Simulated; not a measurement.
Take LiF in the rock salt structure (space group Fm-3m, No. 225) as the base.

```yaml
crystal:
  lattice:
    - [0.00000, 2.03401, 2.03401]
    - [2.03401, 0.00000, 2.03401]
    - [2.03401, 2.03401, 0.00000]
  atoms:
    - { symbol: Li, position: [0.00000, 0.00000, 0.00000] }
    - { symbol: F, position: [0.50000, 0.50000, 0.50000] }
```

Cartesian axes are those of the cell as printed.

The values are results of PBE (PAW; 420 eV plane waves; scalar-relativistic without spin-orbit coupling), not measurements.

Base values:

| Quantity | Value |
|---|---|
| Band gap | 8.83 eV |
| Electron mass | 0.86 mₑ (at Γ) |

The change: compressive biaxial strain of 0.83 % in the plane normal to [111], as in epitaxy on a mismatched substrate; the out-of-plane cell vector and the atoms relax.

Q: What does the calculation give for the band gap, energy relative to the base, out-of-plane strain and electron mass after the change?

A: The band gap rises by 0.10 eV (8.83 eV → 8.93 eV); the energy grows by 0.6 meV/atom; the out-of-plane strain amounts to +0.30 %; the electron mass goes from 0.86 mₑ (at Γ) to 0.87 mₑ (at Γ).

Effective masses come from finite differences of ±0.01 Å⁻¹. Stability against distortions was not tested.
